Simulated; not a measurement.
Band offset of CaS/LiBr (110) on BaO by the potential line-up, from a (110) superlattice of 7 layers of CaS and 7 of LiBr (both in the rock salt type), in-plane lattice that of BaO; the cell holds Ca7S7Li7Br7. Offsets are the edge of LiBr less that of CaS.

Values marked by level come from PBE (plane waves to 420 eV, PAW); HSE06 (plane waves to 420 eV, PAW). Geometries and values that name no level are of the first. Scalar-relativistic, without spin–orbit coupling; PBE gaps are too small against experiment. Its k-point mesh 6×4×1, Fermi–Dirac width 0.01 eV. HSE06 ran on meshes of its own (5×4×5); its edges and gaps are taken over the mesh and over extra points off it, mostly where PBE has its edges.

```csv
quantity (eV),CaS,LiBr
valence edge over the bulk's mean potential (HSE06),2.382,-0.195
conduction edge over the same (HSE06),5.610,5.810
```

In the superlattice the mean electrostatic potential energy in LiBr lies +1.610 eV against that in CaS (PBE).

Work out the offsets and the type of alignment.

Valence: -0.195 − (2.382) + (+1.610) = -0.97 eV. Conduction: 5.810 − (5.610) + (+1.610) = +1.81 eV. The junction is type I (straddling).
